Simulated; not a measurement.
Output of an unnamed-code run (abridged):

```
WARN basis.ecutwfc = 420 eV, the default
WARN dft: RAYON_NUM_THREADS=1 ignored (pool sized by the plan → 1); use --threads N
Pseudopotentials: kind: paw
Pseudopotential: Ti, paw, valence charge 12
Pseudopotential: O, paw, valence charge 6
Crystal: 24 atoms, lattice volume = 277.992 Å³
Basis set: ecut = 420 eV, 5417 PW (Γ), exchange–correlation on 72×128×80 points (8 copies of the dense FFT grid, shifted against one another)
Bands: 120, of which v1, the nominal top of the filled ones, is band 96 counted from 1 (95 counted from 0)
Symmetry: 8 space group operations
Space group: Pbca (ITA 61), of the structure as read, at distance tolerance 6.5e-5 Å
k-points: 8 of 18
Initial density: superposition of atomic densities (chi_scale 0.1, normalization cell, long waves kept (reshape's long-wave potential 0.01 eV rms))
Initial wavefunctions: pseudopotential atomic-orbital guess
Eigensolver: davidson
Functional: x = pbe(κ = 0.804, μ = 0.2195149727645171), c = pbe(β = 0.06672455060314922)
SCF iter   1: F=—  HF=-29109.423567 eV  |F-HF|=—  |Δ(HF+E_count)|=         —  Δρ=5.28e-2  dr2=7.84e0  ethr=3.10e-3  ⟨swp⟩=4.0  Hψ=3017  notcnv=0  defer=1
all-band conjugate gradients solve this SCF's bands
preconditioner: auto → Resta (q_TF=auto, 2.565 Å⁻¹)
SCF iter   2: F=—  HF=-29109.102405 eV  |F-HF|=—  |Δ(HF+E_count)|=   3.21e-1  Δρ=3.04e-2  dr2=2.56e0  ethr=3.10e-3  ⟨swp⟩=3.0  Hψ=1665  notcnv=0  defer=131
SCF iter   3: F=—  HF=-29109.083746 eV  |F-HF|=—  |Δ(HF+E_count)|=   1.87e-2  Δρ=6.29e-3  dr2=1.59e-1  ethr=1.33e-3  ⟨swp⟩=2.2  Hψ=1206  notcnv=0  defer=131
SCF iter   4: F=—  HF=-29109.120323 eV  |F-HF|=—  |Δ(HF+E_count)|=   3.66e-2  Δρ=2.20e-3  dr2=1.84e-2  ethr=8.30e-5  ⟨swp⟩=2.1  Hψ=1399  notcnv=0  defer=131
SCF iter   5: F=—  HF=-29109.132397 eV  |F-HF|=—  |Δ(HF+E_count)|=   1.21e-2  Δρ=6.11e-4  dr2=1.10e-3  ethr=9.57e-6  ⟨swp⟩=2.1  Hψ=1275  notcnv=0  defer=131
SCF iter   6: F=—  HF=-29109.133237 eV  |F-HF|=—  |Δ(HF+E_count)|=   8.40e-4  Δρ=2.11e-4  dr2=1.09e-4  ethr=5.75e-7  ⟨swp⟩=2.0  Hψ=1402  notcnv=0  defer=131
SCF iter   7: F=—  HF=-29109.133322 eV  |F-HF|=—  |Δ(HF+E_count)|=   8.42e-5  Δρ=8.02e-5  dr2=1.99e-5  ethr=5.70e-8  ⟨swp⟩=2.0  Hψ=1341  notcnv=0  defer=131
SCF iter   8: F=—  HF=-29109.133857 eV  |F-HF|=—  |Δ(HF+E_count)|=   5.35e-4  Δρ=2.46e-5  dr2=1.86e-6  ethr=1.03e-8  ⟨swp⟩=2.0  Hψ=1345  notcnv=0  defer=131
SCF iter   9: F=—  HF=-29109.133857 eV  |F-HF|=—  |Δ(HF+E_count)|=   7.74e-7  Δρ=4.81e-6  dr2=1.17e-7  ethr=9.70e-10  ⟨swp⟩=2.0  Hψ=1272  notcnv=0  defer=131
SCF iter  10: F=-29109.133858 eV  HF=-29109.133858 eV  |F-HF|=4.15e-9  |Δ(HF+E_count)|=   3.84e-8  Δρ=1.53e-6  dr2=9.38e-9  ethr=5.21e-11  ⟨swp⟩=9.2  Hψ=3628  notcnv=0
SCF 1 converged in 10 iterations: F = -29109.133858 eV  dr2 = 9.38e-9
SCF converged after 10 iterations
Free energy (F): -29109.133858 eV
Harris-Foulkes:  -29109.133858 eV  (|F-HF|=4.15e-9)
Internal energy: -29109.133858 eV  (E = F + TS)
E sigma→0 (E₀):  -29109.133858 eV
Fermi energy:    8.249728 eV
--- Per-component energies (eV) ---
  E_band       = -1863.576673
  E_kinetic    = 4889.315642
  E_local      = -13921.701497  (includes V_loc(G=0)·N_el)
  E_nonlocal   = 1285.593926
  E_hartree    = 5271.630730
  E_xc         = -2072.344450
  E_vxc        = -2621.599387  (∫ρ·V_xc dr)
  E_paw        = -10911.550856  (= ΣΔE_a)
  E_vpaw       = -2038.460550  (= ΣTr[D̂ρ^β])
  E_aug_tail   = 0.011644  (compensation charges beyond the density's cutoff)
  E_ewald      = -13650.088997
  E_smearing   = -0.000000  (= −TS)
  E_closure    = 0.000000  (closes the sum)
  Σ components = -29109.133858   (vs F -29109.133858, Δ=0.00e0)
--- Forces (eV/Å), atoms counted from 1 ---
  atom   1  Ti     0.02328149     0.18976841     0.19202849
  atom   2  Ti    -0.02328149    -0.18976841    -0.19202849
  atom   3  Ti    -0.02328149    -0.18976841     0.19202849
  atom   4  Ti     0.02328149     0.18976841    -0.19202849
  atom   5  Ti     0.02328149    -0.18976841    -0.19202849
  atom   6  Ti    -0.02328149     0.18976841     0.19202849
  atom   7  Ti    -0.02328149     0.18976841    -0.19202849
  atom   8  Ti     0.02328149    -0.18976841     0.19202849
  atom   9  O     -0.13117105     0.11805066     0.06757894
  atom  10  O      0.13117105    -0.11805066    -0.06757894
  atom  11  O      0.13117105    -0.11805066     0.06757894
  atom  12  O     -0.13117105     0.11805066    -0.06757894
  atom  13  O     -0.13117105    -0.11805066    -0.06757894
  atom  14  O      0.13117105     0.11805066     0.06757894
  atom  15  O      0.13117105     0.11805066    -0.06757894
  atom  16  O     -0.13117105    -0.11805066     0.06757894
  atom  17  O      0.30930149     0.02241083     0.29725300
  atom  18  O     -0.30930149    -0.02241083    -0.29725300
  atom  19  O     -0.30930149    -0.02241083     0.29725300
  atom  20  O      0.30930149     0.02241083    -0.29725300
  atom  21  O      0.30930149    -0.02241083    -0.29725300
  atom  22  O     -0.30930149     0.02241083     0.29725300
  atom  23  O     -0.30930149     0.02241083    -0.29725300
  atom  24  O      0.30930149    -0.02241083     0.29725300
  max |Σ_I F_I| component: 1.11e-16 eV/Å
--- Stress (GPa, compression-positive) ---
      -11.295402       0.000000       0.000000
        0.000000     -11.158134       0.000000
        0.000000       0.000000     -10.491632
  P = ⅓ Tr σ = -10.9817 GPa (-109.817 kbar)
  The stress holds the Pulay correction. Without it, at fixed plane waves, as pw.x and ABINIT print it: P = -11.3931 GPa
--- Band table (eV; the first three rows and the last of 8) ---
  k-point 0: bands = ["-49.5394", "-49.5332", "-49.5237", "-49.5175", "-49.5166", "-49.5165", "-49.5030", "-49.5028", "-25.9045", "-25.8768", "-25.8727", "-25.8646", "-25.8475", "-25.8251", "-25.8139", "-25.7842", "-25.7580", "-25.7544", "-25.7527", [...]
  k-point 1: bands = ["-49.5359", "-49.5318", "-49.5278", "-49.5271", "-49.5115", "-49.5089", "-49.5053", "-49.5044", "-25.8986", "-25.8810", "-25.8775", "-25.8759", "-25.8303", "-25.8090", "-25.8031", "-25.7937", "-25.7694", "-25.7627", "-25.7568", [...]
  k-point 2: bands = ["-49.5369", "-49.5369", "-49.5200", "-49.5200", "-49.5165", "-49.5165", "-49.5029", "-49.5029", "-25.8968", "-25.8968", "-25.8582", "-25.8582", "-25.8442", "-25.8442", "-25.7955", "-25.7955", "-25.7551", "-25.7551", "-25.7549", [...]
  k-point 7: bands = ["-49.5299", "-49.5299", "-49.5253", "-49.5253", "-49.5124", "-49.5124", "-49.5087", "-49.5087", "-25.8877", "-25.8877", "-25.8744", "-25.8744", "-25.8351", "-25.8351", "-25.8092", "-25.8092", "-25.7631", "-25.7631", "-25.7491", [...]
```

The structure:

```
CELL_PARAMETERS angstrom
      5.27579     0.00000     0.00000
      0.00000     9.42038     0.00000
      0.00000     0.00000     5.59341
ATOMIC_POSITIONS crystal
  Ti 0.13791 0.37103 0.40258
  Ti 0.86209 0.62897 0.59742
  Ti 0.36209 0.62897 0.90258
  Ti 0.63791 0.37103 0.09742
  Ti 0.63791 0.12897 0.59742
  Ti 0.36209 0.87103 0.40258
  Ti 0.86209 0.87103 0.09742
  Ti 0.13791 0.12897 0.90258
  O  0.46471 0.26971 0.38999
  O  0.53529 0.73029 0.61001
  O  0.03529 0.73029 0.88999
  O  0.96471 0.26971 0.11001
  O  0.96471 0.23029 0.61001
  O  0.03529 0.76971 0.38999
  O  0.53529 0.76971 0.11001
  O  0.46471 0.23029 0.88999
  O  0.81663 0.01048 0.85119
  O  0.18337 0.98952 0.14881
  O  0.68337 0.98952 0.35119
  O  0.31663 0.01048 0.64881
  O  0.31663 0.48952 0.14881
  O  0.68337 0.51048 0.85119
  O  0.18337 0.51048 0.64881
  O  0.81663 0.48952 0.35119
```

Reconstruct the input of this run.

Other spellings and defaults could give the same log, and not every line can be read from it. The input that was run (DFT, PBE, plane waves, PAW files):

Unnamed-code input:
```yaml
# TiO2
crystal:
  lattice:
    - [5.275788, 0.000000, 0.000000]
    - [0.000000, 9.420377, 0.000000]
    - [0.000000, 0.000000, 5.593414]
  atoms:
    - { symbol: Ti, position: [0.137910, 0.371030, 0.402580] }
    - { symbol: Ti, position: [0.862090, 0.628970, 0.597420] }
    - { symbol: Ti, position: [0.362090, 0.628970, 0.902580] }
    - { symbol: Ti, position: [0.637910, 0.371030, 0.097420] }
    - { symbol: Ti, position: [0.637910, 0.128970, 0.597420] }
    - { symbol: Ti, position: [0.362090, 0.871030, 0.402580] }
    - { symbol: Ti, position: [0.862090, 0.871030, 0.097420] }
    - { symbol: Ti, position: [0.137910, 0.128970, 0.902580] }
    - { symbol: O, position: [0.464710, 0.269710, 0.389990] }
    - { symbol: O, position: [0.535290, 0.730290, 0.610010] }
    - { symbol: O, position: [0.035290, 0.730290, 0.889990] }
    - { symbol: O, position: [0.964710, 0.269710, 0.110010] }
    - { symbol: O, position: [0.964710, 0.230290, 0.610010] }
    - { symbol: O, position: [0.035290, 0.769710, 0.389990] }
    - { symbol: O, position: [0.535290, 0.769710, 0.110010] }
    - { symbol: O, position: [0.464710, 0.230290, 0.889990] }
    - { symbol: O, position: [0.816630, 0.010480, 0.851190] }
    - { symbol: O, position: [0.183370, 0.989520, 0.148810] }
    - { symbol: O, position: [0.683370, 0.989520, 0.351190] }
    - { symbol: O, position: [0.316630, 0.010480, 0.648810] }
    - { symbol: O, position: [0.316630, 0.489520, 0.148810] }
    - { symbol: O, position: [0.683370, 0.510480, 0.851190] }
    - { symbol: O, position: [0.183370, 0.510480, 0.648810] }
    - { symbol: O, position: [0.816630, 0.489520, 0.351190] }
kpoints:
  mp_grid:
    grid: [3, 2, 3]
hamiltonian:
  xc: pbe
  pseudopotentials:
    paw: { folder: ./paw }
    kind: paw
scf:
  occupations:
    method: fermi_dirac
    width: 0.01
output:
  forces: true
  eigenvalues: true
  stress: true
```

The starting cell comes from a database of computed structures (which also holds hypothetical and non-ambient phases and stackings), without a prior relaxation at this level. Its lattice was rescaled by a random factor within 2.5 % of one. With a pressure of about -11 GPa the cell is away from its equilibrium volume at this level. The unnamed code's pressure includes its estimate of the finite-basis (Pulay) stress.

The unnamed code is an electronic-structure program.
